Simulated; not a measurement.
Response to strain in BaS

Consider BaS in the rock salt structure (space group Fm-3m, No. 225).

```yaml
crystal:
  lattice:
    - [0.00000, 3.21440, 3.21440]
    - [3.21440, 0.00000, 3.21440]
    - [3.21440, 3.21440, 0.00000]
  atoms:
    - { symbol: Ba, position: [0.00000, 0.00000, 0.00000] }
    - { symbol: S, position: [0.50000, 0.50000, 0.50000] }
```

Cartesian axes are those of the cell as printed.

Strains are applied to the cell and any free atomic positions relax; under biaxial strain the out-of-plane vector relaxes too.

Computed with PBE, PAW, 420 eV (scalar-relativistic without spin-orbit coupling).

```csv
"biaxial strain, plane normal [001], relaxed out of plane (%)",out-of-plane strain (%)
0,0.00
0.5,?
1,-0.41
1.5,-0.59
2,-0.77
2.5,-0.96
3,-1.14
```

Q: Fit ε⊥ = −νε + γε² (strains in %) to the rows shown and predict the withheld row.

A: Least squares on the printed values gives ν = 0.41 (the biaxial Poisson response) and γ = 0.010 (largest residual 0.01 %); this predicts -0.20 %, and the run gives -0.21 %, in agreement.

Stability against distortions was not tested.
